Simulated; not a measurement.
Unnamed-code run on YbBrO (P4/nmm, 6 atoms in the cell): self-consistent single point.

Computed with LDA (PW92), default PAW files made with PBE (plane waves; the unnamed code).

The change in words: opposed starting moments (0 0 1 -1 0 0 μB). Reference geometry:
```yaml
crystal:
  lattice:
    - [3.78470, 0.00000, 0.00000]
    - [0.00000, 3.78470, 0.00000]
    - [0.00000, 0.00000, 8.30900]
  atoms:
    - { symbol: Br, position: [0.00000, 0.50000, 0.67000] }
    - { symbol: Br, position: [0.50000, 0.00000, 0.33000] }
    - { symbol: Yb, position: [0.00000, 0.50000, 0.13300], spin: 1.0 }
    - { symbol: Yb, position: [0.50000, 0.00000, 0.86700], spin: 1.0 }
    - { symbol: O, position: [0.00000, 0.00000, 0.00000] }
    - { symbol: O, position: [0.50000, 0.50000, 0.00000] }
```
(The spins are starting values, not results.)

Reference input (self-consistent single point, DFT, LDA (PW92), plane waves, default PAW files made with PBE): basis.ecutwfc = 30.9 Ry; kpoints.mp_grid.grid = 7 7 4; kpoints.mp_grid.shift = 0.5 0.5 0.5; hamiltonian.xc = lda; hamiltonian.pseudopotentials = {kind: paw} (the program's default PAW files); magnetization.spin_polarized = true; scf.occupations.method = fermi_dirac; scf.occupations.width = 0.0073 Ry. This run's input differs from it in these lines:

```diff
@@ -10,3 +10,3 @@
     - { symbol: Yb, position: [0.000000, 0.500000, 0.133000], spin: 1.0 }
-    - { symbol: Yb, position: [0.500000, 0.000000, 0.867000], spin: 1.0 }
+    - { symbol: Yb, position: [0.500000, 0.000000, 0.867000], spin: -1.0 }
     - { symbol: O, position: [0.000000, 0.000000, 0.000000] }
```

Output, abridged:

```
SCF iter   1: F=—  HF=-33635.355689 eV  |F-HF|=—  |Δ(HF+E_count)|=         —  Δρ=6.02e-2 (↑6.02e-2 ↓6.02e-2)  dr2=2.63e1  dr2_m=5.19e-2  M=0.000 μB ∫|m|=1.260 μB  β_m=0.30  ethr=3.10e-3  ⟨swp⟩=6.0  Hψ=7840  notcnv=0  defer=10
Mixer restart at iter 1: flushing history
all-band conjugate gradients solve this SCF's bands
preconditioner: auto → Kerker (q_TF=auto, 2.521 Å⁻¹)
   [... lines left out ...]
iter 19 did not close the SCF: its close was put off for a magnetic moment that had not settled (scf_convergence_deferred on its scf_iter line)
SCF iter  19: F=-33629.622199 eV  HF=-33629.622199 eV  |F-HF|=7.51e-8  |Δ(HF+E_count)|=  7.49e-10  Δρ=4.58e-6 (↑4.08e-6 ↓4.58e-6)  dr2=6.07e-8  dr2_m=9.61e-9  M=0.000 μB ∫|m|=1.318 μB  β_m=0.95  ethr=1.00e-12  ⟨swp⟩=11.1  Hψ=8577  notcnv=0
SCF iter  20: F=-33629.622199 eV  HF=-33629.622199 eV  |F-HF|=8.19e-9  |Δ(HF+E_count)|=  5.46e-10  Δρ=1.65e-6 (↑1.65e-6 ↓1.27e-6)  dr2=6.72e-9  dr2_m=1.07e-9  M=-0.000 μB ∫|m|=1.318 μB  ethr=1.00e-12  ⟨swp⟩=1.4  Hψ=4983  notcnv=0
SCF 1 converged in 20 iterations: F = -33629.622199 eV  dr2 = 6.72e-9
WARN: an SCF from ferromagnetic starting moments (0.00, 0.00, -1.00, -1.00, 0.00, 0.00 Bohr magnetons, atom by atom) was not made, by what the run has read of …
Magnetization: -0.0000 μB (37.0000 up, 37.0000 down)
   [... lines left out ...]
Absolute magnetization: 1.3199 μB (∫|ρ↑−ρ↓|, with the PAW one-centre terms)
Free energy (F): -33629.622199 eV
Fermi energy:    7.787426 eV
   [... lines left out ...]
  atom   6  O     -0.00000000     0.00000000    -0.00000175
--- Stress (GPa, compression-positive) ---
       -4.307397       0.000000       0.000000
        0.000000      -4.307397       0.000000
        0.000000       0.000000      -2.519954
  P = ⅓ Tr σ = -3.7116 GPa (-37.116 kbar)
  The stress holds the Pulay correction. Without it, at fixed plane waves, as pw.x and ABINIT print it: P = -4.0010 GPa
```

The run converged in 20 iterations. Against the reference run the free energy goes up by 7.0 meV/atom, the pressure goes from -3.84 to -3.71 GPa, the largest force goes from 0.179 to 0.167 eV/Å and the size of the net moment goes from 0.31 to 0.00 μB/atom. The full log also holds: “iter 19 did not close the SCF: its close was put off for a magnetic moment that had not settled (scf_convergence_deferred on its scf_iter line)”.

The starting cell comes from a database of published, mostly measured structures (it also holds non-ambient and calculated ones), without a prior relaxation at this level. The magnetic order is the one reached from the typed start; others were not searched systematically. With U or open f shells several self-consistent states can exist. The f electrons are in the valence without U or exact exchange, which can misplace them near the Fermi level. Spin-orbit terms, which matter for f shells, are left out. The program warned that, by what it read of turns of the moments, another magnetic order lies lower. With a pressure of about -4 GPa the cell is away from its equilibrium volume at this level. The unnamed code's pressure includes its estimate of the finite-basis (Pulay) stress.

Cost on one core of a shared machine: roughly 40 s.

Keys are those of the unnamed code.
